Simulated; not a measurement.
A structure of (Al,Ga)N alloy cell AlGa3N4 (zinc blende start) off equilibrium:

```xyz
64
Lattice="9.0164 -0.0002 0.0001 -0.0002 9.0166 0.0000 0.0001 0.0000 9.0158" Properties=species:S:1:pos:R:3 pbc="T T T"
Ga     4.5071    -0.0103    -0.0066
Ga     6.7462     2.2578    -0.0160
Ga     6.7542    -0.0285     2.2494
Al    -0.0105    -0.0105     0.0040
Ga     2.2706     2.2538     0.0020
Al     4.5248     4.5185     0.0033
Al     6.7462     6.7578     0.0123
Ga     2.2665     0.0026     2.2507
Ga     4.5037     2.2690     2.2615
Ga     6.7355     4.5271     2.2539
Ga     4.5184    -0.0028     4.4998
Ga     6.7403     2.2600     4.5106
Ga     6.7532    -0.0065     6.7667
Ga    -0.0097     4.5179    -0.0046
Ga     2.2692     6.7624    -0.0007
Ga     0.0091     2.2526     2.2539
Ga     2.2806     4.5100     2.2615
Al     4.5203     6.7472     2.2531
Ga    -0.0002    -0.0023     4.5182
Al     2.2774     2.2668     4.5182
Al     4.5071     4.5115     4.5130
Al     6.7385     6.7549     4.5050
Ga     2.2588     0.0097     6.7644
Al     4.5051     2.2716     6.7552
Ga     6.7350     4.5194     6.7634
Ga    -0.0217     6.7678     2.2465
Ga    -0.0040     4.5114     4.5012
Ga     2.2765     6.7481     4.4948
Ga     0.0020     2.2425     6.7614
Ga     2.2836     4.4997     6.7566
Ga     4.5260     6.7473     6.7619
Ga    -0.0159     6.7676     6.7683
N      5.6273     1.1267     1.1345
N      7.8772     3.3875     1.1328
N      7.8761     1.1231     3.3822
N      1.1052     1.0944     1.0936
N      3.4189     3.4153     1.0943
N      5.6061     5.6648     1.0976
N      7.8804     7.8821     1.0670
N      3.3573     1.1568     3.4054
N      5.6023     3.4164     3.4100
N      7.8550     5.6662     3.4058
N      5.6056     1.1534     5.6711
N      7.8821     3.3821     5.6447
N      7.9149     1.0961     7.9126
N      1.1291     5.6325     1.1358
N      3.4186     7.8589     1.1638
N      1.1657     3.3568     3.4089
N      3.4488     5.6310     3.3797
N      5.6293     7.8300     3.3762
N      1.1619     1.1593     5.6036
N      3.4203     3.3630     5.6030
N      5.6286     5.6314     5.5751
N      7.8453     7.8595     5.6007
N      3.4193     1.1566     7.8587
N      5.5746     3.3873     7.8848
N      7.8447     5.6634     7.9198
N      1.1288     7.8848     3.3782
N      1.1350     5.6376     5.6421
N      3.3870     7.8844     5.6433
N      1.1294     3.3841     7.8884
N      3.4174     5.6065     7.9143
N      5.6617     7.8547     7.9178
N      1.1066     7.9189     7.9146
```

Computed with PBE (plane waves to 420 eV, PAW). Scalar-relativistic, without spin–orbit coupling. Its k-point mesh 2×2×2 shifted by 0.5, 0.5, 0.5, Fermi–Dirac width 0.01 eV.

Question: What forces act on the atoms (eV/Å, in the order given), and what is the pressure?

Answer: 
| atom | Fx | Fy | Fz |
|---|---|---|---|
| Ga1 | 0.075 | 0.042 | 0.068 |
| Ga2 | 0.073 | -0.063 | 0.112 |
| Ga3 | 0.059 | 0.131 | -0.044 |
| Al4 | 0.030 | 0.019 | -0.029 |
| Ga5 | -0.084 | 0.037 | -0.074 |
| Al6 | -0.066 | -0.024 | -0.032 |
| Al7 | 0.069 | 0.043 | -0.026 |
| Ga8 | -0.123 | -0.049 | 0.057 |
| Ga9 | 0.016 | -0.021 | -0.031 |
| Ga10 | 0.066 | -0.019 | 0.032 |
| Ga11 | -0.115 | 0.022 | 0.098 |
| Ga12 | 0.095 | 0.008 | 0.029 |
| Ga13 | 0.052 | -0.014 | 0.025 |
| Ga14 | 0.047 | -0.043 | 0.037 |
| Ga15 | -0.083 | -0.024 | 0.082 |
| Ga16 | -0.051 | -0.050 | 0.012 |
| Ga17 | -0.071 | -0.007 | -0.049 |
| Al18 | 0.003 | -0.015 | 0.006 |
| Ga19 | 0.019 | 0.010 | -0.107 |
| Al20 | -0.067 | -0.042 | -0.023 |
| Al21 | 0.000 | -0.020 | -0.044 |
| Al22 | 0.075 | -0.001 | -0.047 |
| Ga23 | -0.006 | 0.019 | -0.054 |
| Al24 | -0.030 | -0.007 | -0.008 |
| Ga25 | 0.103 | -0.044 | -0.042 |
| Ga26 | 0.125 | 0.006 | 0.024 |
| Ga27 | 0.028 | -0.024 | 0.086 |
| Ga28 | -0.091 | 0.114 | 0.060 |
| Ga29 | 0.053 | 0.086 | 0.012 |
| Ga30 | -0.118 | -0.036 | 0.030 |
| Ga31 | -0.055 | 0.049 | -0.006 |
| Ga32 | 0.014 | 0.002 | -0.013 |
| N33 | 0.012 | -0.006 | 0.005 |
| N34 | -0.017 | 0.000 | 0.004 |
| N35 | -0.016 | -0.011 | -0.012 |
| N36 | 0.004 | -0.018 | -0.034 |
| N37 | 0.007 | 0.002 | -0.001 |
| N38 | -0.053 | 0.055 | -0.075 |
| N39 | -0.013 | 0.006 | -0.092 |
| N40 | -0.006 | 0.037 | 0.040 |
| N41 | -0.022 | 0.034 | 0.013 |
| N42 | -0.052 | 0.008 | 0.024 |
| N43 | -0.037 | 0.004 | 0.010 |
| N44 | -0.010 | 0.025 | -0.003 |
| N45 | -0.001 | -0.034 | 0.039 |
| N46 | 0.011 | 0.013 | 0.002 |
| N47 | 0.011 | -0.005 | -0.017 |
| N48 | 0.040 | -0.013 | 0.012 |
| N49 | 0.109 | -0.005 | 0.014 |
| N50 | 0.016 | -0.088 | 0.031 |
| N51 | 0.011 | -0.002 | -0.021 |
| N52 | 0.057 | -0.069 | -0.055 |
| N53 | 0.002 | 0.014 | -0.072 |
| N54 | -0.008 | -0.013 | 0.000 |
| N55 | 0.023 | -0.001 | -0.008 |
| N56 | -0.092 | 0.009 | 0.012 |
| N57 | -0.050 | 0.024 | -0.001 |
| N58 | 0.004 | -0.016 | 0.002 |
| N59 | -0.009 | -0.022 | -0.003 |
| N60 | 0.021 | -0.006 | -0.008 |
| N61 | 0.011 | 0.017 | -0.019 |
| N62 | 0.036 | -0.018 | 0.021 |
| N63 | 0.013 | -0.034 | 0.001 |
| N64 | -0.041 | 0.032 | 0.048 |

Pressure: 0.40 GPa.
